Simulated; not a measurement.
**Amorphous indium oxide (In₃₀O₄₅)**

It comes from a melt-quench run on a machine-learned potential (CHGNet), relaxed afterwards by DFT. O atoms were pushed apart under 1.9 Å during the dynamics, to hinder bonds among them. The hot cell started wider than the set density and was brought back towards it in steps. It is the lowest in DFT energy of 8 quenches. It is a model cell: composition and starting density were chosen by hand, and all elements were melted together. No dispersion term was used.

Methods: PBE, scalar-relativistic without spin-orbit coupling; r2SCAN, scalar-relativistic without spin-orbit coupling; HSE06, scalar-relativistic without spin-orbit coupling. Geometry, pressure, stress and energy are those of the PBE run. Its sampling: a 2×2×2 Γ-centred mesh; Fermi-Dirac width 0.02 eV; no spin polarisation. Other functionals are single points at the zone centre (r2SCAN at 500 eV; exact exchange cut at the cell's faces), free to take moments where seeds were set. At PBE the levels at the filled edge of the gap are localised (band-tail or defect states).

| Item | Value |
|---|---|
| Number of atoms in the cell | 75 |
| Density (volume relaxed, without dispersion) | 6.71 g/cm³ |
| Volume per atom | 13.75 Å³ |
| Pressure on a 2×2×2 Γ-centred mesh | 0.15 GPa |
| Largest force and stress component on that mesh (the relaxation ran on the zone centre alone) | 0.07 eV/Å and 0.2 GPa |
| Energy relative to bixbyite In2O3 (lowest mix at this level among the phases computed, not always the ambient ones) | 0.148 eV/atom |
| Level gap on a 2×2×2 Γ-centred mesh (PBE) | 0.49 eV |
| Level gap at the zone centre (PBE) | 0.48 eV |
| Level gap at the zone centre (r2SCAN) | 0.96 eV |
| Level gap at the zone centre (HSE06) | 1.91 eV |

Bonds are counted up to In-In 3.12 Å, In-O 2.74 Å, O-O 1.58 Å. Two cations that share two anions don't count as bonded, nor two that share one unless they lie closer than In-In 3.04 Å.

| Property | Value |
|---|---|
| Mean coordination of In by anions | 5.83 (8 with 5, 19 with 6, 3 with 7) |
| Mean coordination of O | 3.89 (7 with 3, 36 with 4, 2 with 5) |
| Mean In-O bond | 2.230 Å (spread 0.110 Å, 175 counted) |
| Bond angle at In | mean 104.1°, spread 29.2° |

Its density started from a set value of 6.70 g/cm³. The simulated quench (nominally 53 K/ps over its main leg) is rapid and tends to freeze in more defects than a deposited or slowly cooled glass has. A cell of this size samples the disorder only roughly. Volume and shape were free in the relaxation.
